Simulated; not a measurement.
The parent structure is As in the A7 type structure (space group R-3m, No. 166; a = 3.746 Å, c = 9.754 Å (hexagonal axes); layered).

The values are results of DFT with PBEsol-D3(BJ), PAW potentials and a 420 eV plane-wave cutoff, no spin-orbit coupling, earlier PAW set, not measurements.

One change was made to it. Results:

```
quantity             base     after
---------------  --------  --------
band gap             zero      zero
volume per atom  19.75 Å³  17.59 Å³
```

Task: Which of these changes matches the shifts?
(A) pressure 1.5 GPa
(B) pressure −1 GPa
(C) pressure 10 GPa
(D) pressure 0.3 GPa

Result: C, pressure 10 GPa. For comparison, the volume per atom in the other runs: pressure −1 GPa gives 20.07 Å³; pressure 1.5 GPa gives 19.32 Å³; pressure 0.3 GPa gives 19.66 Å³.

Load acts through the strain it causes; cell and atoms are relaxed under it. Stability against distortions was not tested. Competing high-pressure phases were not computed.
